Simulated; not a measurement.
**Several settings converged on a (100) slab of RbCdF3 (cut from a parent of space group no. 221; 10 atoms in the cell)**

```
CELL_PARAMETERS angstrom
      4.41171     0.00000     0.00000
      0.00000     4.41171     0.00000
      0.00000     0.00000    20.61759
ATOMIC_POSITIONS crystal
  Rb 0.00000 0.00000 0.44651
  Cd 0.50000 0.50000 0.33952
  F  0.50000 0.50000 0.44651
  F  0.00000 0.50000 0.33952
  F  0.50000 0.00000 0.33952
  Rb 0.00000 0.00000 0.66048
  Cd 0.50000 0.50000 0.55349
  F  0.50000 0.50000 0.66048
  F  0.00000 0.50000 0.55349
  F  0.50000 0.00000 0.55349
```

Base method: PBEsol, default PAW files made with PBE (plane waves).

Base settings: basis.ecutwfc = 420 eV; kpoints.mp_grid.grid = 5 5 1; hamiltonian.xc = pbesol; hamiltonian.pseudopotentials = {kind: paw} (the program's default PAW files); scf.occupations.method = fermi_dirac; scf.occupations.width = 0.05 eV. No dipole correction is set except in the vacuum ladder, though the slab's two faces differ (RbF and CdF2). At 14 Å of vacuum the correction raises the 10-atom slab's gap from 2.813 to 2.992 eV, so gaps without it carry an error from the field between periodic images.

The count of work is k-points × plane waves × bands × iterations; it is no time. Core times come from one kind of shared machine, to one figure; runs under 30 s give none.

**The vacuum with a dipole correction**

In this ladder: efield.axis = 3; efield.dipole_correction = true.

The mesh stays at the base's, so the ladder's end is converged at best in this setting alone.

Only quantities that move along the ladder and can be compared are tabulated.

```csv
vacuum between outermost atoms (Å),largest difference of a force vector from the last step's (eV/Å),gap on the mesh (eV),count of work / last
6.0,0.009,2.918,0.47
8.0,0.001,2.977,0.55
10.0,0.000,2.989,0.62
14.0,0.000,2.992,0.78
20.0,0.000,2.992,1.0
```

Smallest vacuum between outermost atoms (Å) that holds the forces within 0.005 eV/Å of the last step, with all finer ones: 8.0; the step before is off by 0.009 eV/Å.

Smallest vacuum between outermost atoms (Å) that holds the gap on the mesh within 0.01 eV of the last step, with all finer ones: 10.0; the step before is off by 0.015 eV.

**The plane-wave cutoff**

The mesh stays at the base's, so the ladder's end is converged at best in this setting alone.

Only quantities that move along the ladder and can be compared are tabulated.

```csv
basis.ecutwfc,free energy less the last step's (meV/atom),largest difference of a force vector from the last step's (eV/Å),gap on the mesh (eV),count of work / last
210 eV,6609.74,0.719,3.294,0.18
250 eV,2064.77,0.180,2.934,0.23
295 eV,505.42,0.052,2.861,0.27
355 eV,61.85,0.010,2.817,0.32
420 eV,4.45,0.001,2.813,0.41
505 eV,1.08,0.001,2.814,0.53
630 eV,0.58,0.000,2.814,0.65
840 eV,0.00,0.000,2.814,1.0
```

Coarsest basis.ecutwfc that holds the free energy within 5 meV/atom of the last step, with all finer ones: 420 eV, at 0.41 of the last step's count of work; the step before is off by 62 meV/atom.

Coarsest basis.ecutwfc that holds the forces within 0.005 eV/Å of the last step, with all finer ones: 420 eV, at 0.41 of the last step's count of work; the step before is off by 0.010 eV/Å.

Coarsest basis.ecutwfc that holds the gap on the mesh within 0.02 eV of the last step, with all finer ones: 355 eV, at 0.32 of the last step's count of work; the step before is off by 0.047 eV.

**The depth of the relaxed slab**

On the (100) slab of RbCdF3 (cut from a parent of space group no. 221; 5 atoms in the cell), and deeper slabs.

In this ladder: relax = atoms; relax.f_tol = 0.02 eV/Å.

Surface energy = (E_slab − N e_bulk)/2A, with e_bulk from the bulk crystal on its finest mesh (120 k-points); errors per atom of slab and bulk, whose meshes differ, grow with N. One face ends in RbF and the other in CdF2, so this is the mean over two unlike faces, not the energy of either.

The mesh stays at the base's, so the ladder's end is converged at best in this setting alone.

Only quantities that move along the ladder and can be compared are tabulated.

| atoms | surface energy (J/m²) | gap on the mesh (eV) | relaxation steps | core time / last (rough) |
|---|---|---|---|---|
| 5 | 0.357 | 3.466 | 5 | – |
| 15 | 0.377 | 2.825 | 5 | 0.4 |
| 20 | 0.378 | 2.770 | 5 | 0.6 |
| 25 | 0.378 | 2.756 | 5 | 1 |

Smallest size that holds the surface energy within 0.01 J/m² of the last step, with all finer ones: 15, at about 0.4 of the last step's time; the step before is off by 0.021 J/m².

Smallest size that holds the gap on the mesh within 0.1 eV of the last step, with all finer ones: 15, at about 0.4 of the last step's time; the step before is off by 0.71 eV.

On the base run: the starting cell comes from a database of computed structures (which also holds hypothetical and non-ambient phases and stackings), without a prior relaxation at this level. The slab is cut from that crystal, and its faces are unrelaxed. Its lattice was rescaled by up to half a per cent. Spin polarisation is off, though cut faces can carry moments; a gap of a slab can lie between surface states. Another mesh or the band path of this cell gives a smaller gap, so this value is not converged in the mesh.

Keys are those of the program.
